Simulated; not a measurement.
# A computed series for MoTe2: response to strain

Base system: MoTe2 in the 2H-MoS2 type structure (space group P6_3/mmc, No. 194; layered, stacked along the Cartesian z axis).

```
MoTe2
1.0
    3.49670     0.00000     0.00000
   -1.74835     3.02823     0.00000
    0.00000     0.00000    13.69730
Mo Te
2 4
Cartesian
  0.00000   2.01882  10.27298
  1.74835   1.00941   3.42433
  0.00000   2.01882   1.60730
  1.74835   1.00941   8.45595
  1.74835   1.00941  12.09000
  0.00000   2.01882   5.24135
```

Cartesian axes are those of the cell as printed.

Strains are applied to the cell and any free atomic positions relax; under biaxial strain the out-of-plane vector relaxes too; under stress the whole cell relaxes.

Computed with an electronic-structure code, PBE-D3(BJ), PAW, cutoff 420 eV, no SOC, earlier PAW set.

Notes on the quantities. pressure: mean of the normal stresses, compression positive.

```tsv
change	pressure	shortest interatomic distance	space group
base	0.00 GPa	2.716 Å	P6_3/mmc (No. 194)
biaxial strain −1.77 %, plane normal [001], relaxed out of plane	1.99 GPa	2.706 Å	P6_3/mmc (No. 194)
biaxial strain +1.18 %, plane normal [001], relaxed out of plane	___	___	P6_3/mmc (No. 194)
uniaxial strain ε_xx = −4.95 %	3.5 GPa	2.692 Å	Cmcm (No. 63)
uniaxial strain ε_yy = +3.80 %	-2.01 GPa	2.722 Å	Cmcm (No. 63)
uniaxial strain ε_zz = −5.14 %	2.6 GPa	2.702 Å	P6_3/mmc (No. 194)
tensor shear ε_yz = −3.68 %	0.53 GPa	2.707 Å	C2/m (No. 12)
uniaxial stress, 3 GPa compression along z	–	2.711 Å	P6_3/mmc (No. 194)
```

### Question
Complete the table.

### Answer

- biaxial strain +1.18 %, plane normal [001], relaxed out of plane, pressure: -1.19 GPa
- biaxial strain +1.18 %, plane normal [001], relaxed out of plane, shortest interatomic distance: 2.724 Å

The mesh was chosen for an insulator and is coarse for the gapless case. Beyond what the load breaks, stability against distortions was not tested. The final runs are not spin-polarised. The D3 term's C6 switches between coordination references near this geometry, which can add small steps to energies.
